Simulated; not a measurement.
A geometry from early in the relaxation of the (11-22) surface of hcp Sc in its 1x1 cell, outermost plane spacing 1.40 Å in the ideal cut.

```xyz
16
Lattice="5.7501 0.0000 0.0000 0.0000 6.1402 0.0000 0.0000 0.0000 26.0000" Properties=species:S:1:pos:R:3 pbc="T T T"
Sc     1.9167     5.0539     8.1127
Sc     0.9584     1.9838     8.1127
Sc     4.7918     5.9513     9.5091
Sc     3.8334     2.8813     9.5091
Sc     1.9167     0.7087    10.9054
Sc     0.9584     3.7787    10.9054
Sc     4.7918     1.6061    12.3018
Sc     3.8334     4.6762    12.3018
Sc     1.9167     2.5036    13.6982
Sc     0.9584     5.5737    13.6982
Sc     4.7918     3.4011    15.0946
Sc     3.8334     0.3310    15.0946
Sc     1.9167     4.2986    16.4909
Sc     0.9584     1.2285    16.4909
Sc     4.7918     5.1961    17.8873
Sc     3.8334     2.1260    17.8873
```

Set-up: 16 atoms, 9.8 Å thick at the start (thin: gaps and levels are the slab's own); mesh 7x6x1; 0.1 eV smearing; dipole correction on; one frame; symmetry of the start imposed; no spin, no spin-orbit, no U.

**Question.** Which of the free atoms feel forces over three tenths of the largest in PBE run with an electronic-structure code, and what are they?

**Answer.** 

| atom | Fx (eV/Å) | Fy | Fz |
|---|---|---|---|
| Sc1 | -0.04 | 0.08 | 0.42 |
| Sc2 | 0.04 | 0.08 | 0.42 |
| Sc15 | -0.04 | -0.08 | -0.42 |
| Sc16 | 0.04 | -0.08 | -0.42 |
| Sc5 | -0.10 | -0.04 | -0.37 |
| Sc6 | 0.10 | -0.04 | -0.37 |
| Sc11 | -0.10 | 0.04 | 0.37 |
| Sc12 | 0.10 | 0.04 | 0.37 |
| Sc3 | 0.14 | -0.02 | 0.02 |
| Sc4 | -0.14 | -0.02 | 0.02 |
| Sc13 | 0.14 | 0.02 | -0.02 |
| Sc14 | -0.14 | 0.02 | -0.02 |
